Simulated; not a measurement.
# A computed series for C: response to strain

Take C (space group P-3m1, No. 164; a cell from a computed database, its experimental status unchecked; an AB-stacked graphene bilayer with vacuum along the Cartesian z axis) as the base.

```
CELL_PARAMETERS angstrom
      2.45538     0.00000     0.00000
     -1.22769     2.12642     0.00000
      0.00000     0.00000    24.12528
ATOMIC_POSITIONS crystal
  C  0.00000 0.00000 0.56977
  C  0.00000 0.00000 0.43023
  C  0.33333 0.66667 0.43022
  C  0.66667 0.33333 0.56978
```

Cartesian axes are those of the cell as printed.

Strains are applied to the cell and any free atomic positions relax.

All numbers come from r2SCAN+rVV10 (PAW; 500 eV plane waves; scalar-relativistic without spin-orbit coupling).

Candidates:
(a) isotropic strain +1.49 %
(b) isotropic strain +0.57 %
(c) isotropic strain −1.89 %
(d) uniaxial strain ε_zz = +0.50 %
(e) isotropic strain +2.05 %

Notes on the quantities. energy relative to the base: free energy F.

**Question.** Order them by energy relative to the base, lowest first.

**Answer.** (d) uniaxial strain ε_zz = +0.50 % (0.0 meV/atom), (b) isotropic strain +0.57 % (+2.3 meV/atom), (a) isotropic strain +1.49 % (+15 meV/atom), (c) isotropic strain −1.89 % (+26 meV/atom), (e) isotropic strain +2.05 % (+28 meV/atom)

The strain along z in (d) mostly widens the vacuum and stretches the weakly bound interlayer spacing only slightly, so it costs almost nothing. The unstrained bilayer has no gap; all cells were run on a 15 × 15 × 2 k-mesh. Stability against distortions was not tested. This is not the structure that C has at room temperature and ambient pressure.
